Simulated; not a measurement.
Here is the system:

```
CELL_PARAMETERS angstrom
      3.53693     0.00000     0.00000
     -1.76846     3.06307     0.00000
      0.00000     0.00000     5.71345
ATOMIC_POSITIONS crystal
  In 0.66667 0.33333 0.50056
  In 0.33333 0.66667 0.00056
  N  0.66667 0.33333 0.87944
  N  0.33333 0.66667 0.37944
```

All values below come from PBEsol, rigid bands (plane waves, PAW, scalar-relativistic). Geometry: cell and atoms relaxed with PBEsol.

Is this a good metal at this level?

No. No gap shows, but r2SCAN opens one on the same cell, so the missing gap may be the functional's error (that test had no spin-orbit coupling). N(E_F) = 0.0073 states/eV a cell at 300 K and the Drude plasma energy along the best axis is 0.21 eV, far under that of a simple or noble metal.

Spin-orbit coupling is left out; it can open or close a small gap.
